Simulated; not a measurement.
Worked example: self-consistent single point of RbVF3 (Pm-3m, 5 atoms in the cell) in the unnamed code.

Method of the run: PBEsol, default PAW files made with PBE (plane waves; the unnamed code).

```
RbVF3
1.0
    4.23434     0.00000     0.00000
    0.00000     4.23434     0.00000
    0.00000     0.00000     4.23434
Rb V F
1 1 3
Direct
  0.00000   0.00000   0.00000
  0.50000   0.50000   0.50000
  0.00000   0.50000   0.50000
  0.50000   0.00000   0.50000
  0.50000   0.50000   0.00000
```
Moments meant for the start (each program seeds them in its own way; μB, in the order of the atoms Rb V F F F): 0.0 2.0 0.0 0.0 0.0.

Reference input (self-consistent single point, DFT, HSE06, plane waves, default PAW files made with PBE): basis.ecutwfc = 420 eV; kpoints.mp_grid.grid = 4 4 4; hamiltonian.xc = hse06; hamiltonian.pseudopotentials = {kind: paw} (the program's default PAW files); magnetization.spin_polarized = true; scf.occupations.method = gaussian; scf.occupations.width = 0.05 eV. This run's input differs from it in these lines:

Unnamed-code input:
```diff
@@ -16,3 +16,3 @@
 hamiltonian:
-  xc: hse06
+  xc: pbesol
   pseudopotentials: { kind: paw }
```

The program printed (abridged):

```
SCF iter   1: F=—  HF=-8513.903850 eV  |F-HF|=—  |Δ(HF+E_count)|=         —  Δρ=1.45e-1 (↑1.45e-1 ↓9.18e-2)  dr2=3.33e1  dr2_m=1.72e0  M=3.000 μB ∫|m|=3.159 μB  β_m=0.30  ethr=3.10e-3  ⟨swp⟩=6.3  Hψ=2383  notcnv=0
Mixer restart at iter 1: flushing history
all-band conjugate gradients solve this SCF's bands
preconditioner: auto → Resta (q_TF=auto, 2.482 Å⁻¹)
   [... lines left out ...]
SCF iter  10: F=—  HF=-8508.079175 eV  |F-HF|=—  |Δ(HF+E_count)|=   1.32e-7  Δρ=1.91e-6 (↑1.91e-6 ↓1.60e-6)  dr2=8.44e-9  dr2_m=1.23e-10  M=3.000 μB ∫|m|=3.056 μB  β_m=0.96  ethr=3.40e-10  ⟨swp⟩=2.0  Hψ=843  notcnv=0  defer=33
SCF iter  11: F=-8508.079175 eV  HF=-8508.079175 eV  |F-HF|=4.40e-10  |Δ(HF+E_count)|=  4.31e-10  Δρ=6.48e-7 (↑6.48e-7 ↓5.17e-7)  dr2=5.94e-10  dr2_m=1.84e-11  M=3.000 μB ∫|m|=3.056 μB  ethr=1.96e-11  ⟨swp⟩=8.0  Hψ=2142  notcnv=0
SCF 1 converged in 11 iterations: F = -8508.079175 eV  dr2 = 5.94e-10
Magnetization: 3.0000 μB (23.0000 up, 20.0000 down)
Absolute magnetization: 3.0598 μB (∫|ρ↑−ρ↓|, with the PAW one-centre terms)
Spin contamination: 0.0047 ħ² per cell (⟨S²⟩ above its minimum at these occupations)
Per-site moments (μB) at R_I (Å): [(0.004302034563660276, 1.2350785510563493), (2.246300573056837, 0.8733324187500001), (0.024862728500200926, 0.8733324187500001), (0.024862728500201343, 0.8733324187500001), (0.024862728500200895, 0.8733324187500001)]
Free energy (F): -8508.079175 eV
Internal energy: -8508.079175 eV  (E = F + TS)
E sigma→0 (E₀):  -8508.079175 eV
Fermi energy:    9.003775 eV
--- Forces (eV/Å), atoms counted from 1 ---
  atom   1  Rb     0.00000000    -0.00000000    -0.00000000
   [... zero for the other atoms too ...]
--- Stress (GPa, compression-positive) ---
       -4.003083       0.000000       0.000000
        0.000000      -4.003083       0.000000
        0.000000       0.000000      -4.003083
  P = ⅓ Tr σ = -4.0031 GPa (-40.031 kbar)
  The stress holds the Pulay correction. Without it, at fixed plane waves, as pw.x and ABINIT print it: P = -4.5223 GPa
```

The run converged in 11 iterations. 

The starting cell comes from a database of computed structures (which also holds hypothetical and non-ambient phases and stackings), without a prior relaxation at this level. Its lattice was rescaled by a random factor within 2.5 % of one. With one magnetic atom in the cell only a parallel order is possible. With a pressure of about -4 GPa the cell is away from its equilibrium volume at this level. The unnamed code's pressure includes its estimate of the finite-basis (Pulay) stress. Without the estimate this run gives -4.52 GPa.
